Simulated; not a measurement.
# A computed series for Nb: element substitutions

The reference is Nb in the bcc (W type) structure (space group Im-3m, No. 229; a = 3.271 Å).

Each row replaces one element on all its sites; cell and atoms are relaxed.

All numbers come from PBEsol, without spin-orbit coupling.

```tsv
case	shortest interatomic distance	density
base	2.833 Å	8.81 g/cm³
Nb → Ni	2.386 Å	9.32 g/cm³
Nb → Y	3.441 Å	4.71 g/cm³
Nb → Sb	3.230 Å	7.79 g/cm³
```

Other magnetic orders, which the real material may have, were not ruled out. No phonon test of stability was made. For Y, bcc is the high-temperature phase, not the one at room temperature. For Ni and Sb in this form, whether it has been made was not checked. Nb → Ni ended ferromagnetic, with 0.52 μB per atom, less than the starting moment. Spin-polarised in the final run: Ni; the other runs are not. This is not the structure that Ni has at room temperature and ambient pressure. This is not the structure that Sb has at room temperature and ambient pressure.
